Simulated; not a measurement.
Start of a relaxation of (PbZrO3)4/(SrSnO3)4 cubic perovskite (001) superlattice on PbZrO3 (PbZrO3 and SrSnO3 held in this type, which need not be the stable form; untilted, as the cell's symmetry holds it, where a distortion can lie lower):

```yaml
crystal:
  lattice:
    - [4.18638, 0.00000, 0.00000]
    - [0.00000, 4.18638, 0.00000]
    - [0.00000, 0.00000, 32.88099]
  atoms:
    - { symbol: Pb, position: [0.00000, 0.00000, 0.00000] }
    - { symbol: O, position: [0.50000, 0.50000, 0.00000] }
    - { symbol: Zr, position: [0.50000, 0.50000, 0.06366] }
    - { symbol: O, position: [0.50000, 0.00000, 0.06366] }
    - { symbol: O, position: [0.00000, 0.50000, 0.06366] }
    - { symbol: Pb, position: [0.00000, 0.00000, 0.12732] }
    - { symbol: O, position: [0.50000, 0.50000, 0.12732] }
    - { symbol: Zr, position: [0.50000, 0.50000, 0.19098] }
    - { symbol: O, position: [0.50000, 0.00000, 0.19098] }
    - { symbol: O, position: [0.00000, 0.50000, 0.19098] }
    - { symbol: Pb, position: [0.00000, 0.00000, 0.25464] }
    - { symbol: O, position: [0.50000, 0.50000, 0.25464] }
    - { symbol: Zr, position: [0.50000, 0.50000, 0.31830] }
    - { symbol: O, position: [0.50000, 0.00000, 0.31830] }
    - { symbol: O, position: [0.00000, 0.50000, 0.31830] }
    - { symbol: Pb, position: [0.00000, 0.00000, 0.38196] }
    - { symbol: O, position: [0.50000, 0.50000, 0.38196] }
    - { symbol: Zr, position: [0.50000, 0.50000, 0.44562] }
    - { symbol: O, position: [0.50000, 0.00000, 0.44562] }
    - { symbol: O, position: [0.00000, 0.50000, 0.44562] }
    - { symbol: Sr, position: [0.00000, 0.00000, 0.50812] }
    - { symbol: O, position: [0.50000, 0.50000, 0.50812] }
    - { symbol: Sn, position: [0.50000, 0.50000, 0.56946] }
    - { symbol: O, position: [0.50000, 0.00000, 0.56946] }
    - { symbol: O, position: [0.00000, 0.50000, 0.56946] }
    - { symbol: Sr, position: [0.00000, 0.00000, 0.63080] }
    - { symbol: O, position: [0.50000, 0.50000, 0.63080] }
    - { symbol: Sn, position: [0.50000, 0.50000, 0.69214] }
    - { symbol: O, position: [0.50000, 0.00000, 0.69214] }
    - { symbol: O, position: [0.00000, 0.50000, 0.69214] }
    - { symbol: Sr, position: [0.00000, 0.00000, 0.75348] }
    - { symbol: O, position: [0.50000, 0.50000, 0.75348] }
    - { symbol: Sn, position: [0.50000, 0.50000, 0.81482] }
    - { symbol: O, position: [0.50000, 0.00000, 0.81482] }
    - { symbol: O, position: [0.00000, 0.50000, 0.81482] }
    - { symbol: Sr, position: [0.00000, 0.00000, 0.87616] }
    - { symbol: O, position: [0.50000, 0.50000, 0.87616] }
    - { symbol: Sn, position: [0.50000, 0.50000, 0.93750] }
    - { symbol: O, position: [0.50000, 0.00000, 0.93750] }
    - { symbol: O, position: [0.00000, 0.50000, 0.93750] }
```

The numbers are results of PBE (plane waves to 420 eV, PAW), not measurements. Scalar-relativistic, without spin–orbit coupling. Its k-point mesh 6×6×1, Fermi–Dirac width 0.01 eV.

Held fixed: cell quantities a, b, angles; free forces relaxed under 0.02 eV/Å.

Problem. What does it relax into, and how much energy is released?

Solution. The energy falls by 0.285 eV, and the end has space group P4mm, which the start had and the run cannot lower.

```yaml
crystal:
  lattice:
    - [4.18638, 0.00000, 0.00000]
    - [0.00000, 4.18638, 0.00000]
    - [0.00000, 0.00000, 33.25534]
  atoms:
    - { symbol: Pb, position: [0.00000, 0.00000, 0.99249] }
    - { symbol: O, position: [0.50000, 0.50000, 0.00128] }
    - { symbol: Zr, position: [0.50000, 0.50000, 0.06385] }
    - { symbol: O, position: [0.50000, 0.00000, 0.06833] }
    - { symbol: O, position: [0.00000, 0.50000, 0.06833] }
    - { symbol: Pb, position: [0.00000, 0.00000, 0.11886] }
    - { symbol: O, position: [0.50000, 0.50000, 0.12767] }
    - { symbol: Zr, position: [0.50000, 0.50000, 0.19016] }
    - { symbol: O, position: [0.50000, 0.00000, 0.19453] }
    - { symbol: O, position: [0.00000, 0.50000, 0.19453] }
    - { symbol: Pb, position: [0.00000, 0.00000, 0.24559] }
    - { symbol: O, position: [0.50000, 0.50000, 0.25433] }
    - { symbol: Zr, position: [0.50000, 0.50000, 0.31667] }
    - { symbol: O, position: [0.50000, 0.00000, 0.32117] }
    - { symbol: O, position: [0.00000, 0.50000, 0.32117] }
    - { symbol: Pb, position: [0.00000, 0.00000, 0.37271] }
    - { symbol: O, position: [0.50000, 0.50000, 0.38097] }
    - { symbol: Zr, position: [0.50000, 0.50000, 0.44273] }
    - { symbol: O, position: [0.50000, 0.00000, 0.44854] }
    - { symbol: O, position: [0.00000, 0.50000, 0.44854] }
    - { symbol: Sr, position: [0.00000, 0.00000, 0.49937] }
    - { symbol: O, position: [0.50000, 0.50000, 0.50774] }
    - { symbol: Sn, position: [0.50000, 0.50000, 0.56786] }
    - { symbol: O, position: [0.50000, 0.00000, 0.57276] }
    - { symbol: O, position: [0.00000, 0.50000, 0.57276] }
    - { symbol: Sr, position: [0.00000, 0.00000, 0.62266] }
    - { symbol: O, position: [0.50000, 0.50000, 0.63126] }
    - { symbol: Sn, position: [0.50000, 0.50000, 0.69151] }
    - { symbol: O, position: [0.50000, 0.00000, 0.69671] }
    - { symbol: O, position: [0.00000, 0.50000, 0.69671] }
    - { symbol: Sr, position: [0.00000, 0.00000, 0.74639] }
    - { symbol: O, position: [0.50000, 0.50000, 0.75496] }
    - { symbol: Sn, position: [0.50000, 0.50000, 0.81522] }
    - { symbol: O, position: [0.50000, 0.00000, 0.82036] }
    - { symbol: O, position: [0.00000, 0.50000, 0.82036] }
    - { symbol: Sr, position: [0.00000, 0.00000, 0.86978] }
    - { symbol: O, position: [0.50000, 0.50000, 0.87869] }
    - { symbol: Sn, position: [0.50000, 0.50000, 0.93910] }
    - { symbol: O, position: [0.50000, 0.00000, 0.94286] }
    - { symbol: O, position: [0.00000, 0.50000, 0.94286] }
```
